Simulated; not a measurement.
Rock-salt LaN was calculated with r²SCAN-D4 (plane waves, PAW).

Run with plane-wave cutoff 560 eV, 12×12×12 k mesh, Fermi–Dirac smearing 0.01 eV, scalar-relativistic PAW data made under PBE.

Properties against volume:

| V (Å³/atom) | P (GPa) | smallest gap on the k mesh (eV) |
|---|---|---|
| 17.400 | 9.18 | 0.000 |
| 17.770 | 5.87 | 0.084 |
| 18.140 | 2.83 | 0.041 |
| 18.510 | 0.02 | 0.159 |
| 18.880 | -2.52 | 0.269 |
| 19.251 | -4.81 | 0.371 |
| 19.621 | -6.87 | 0.466 |

Spin–orbit coupling is not included; it can close the smallest gap of 0.16 eV.
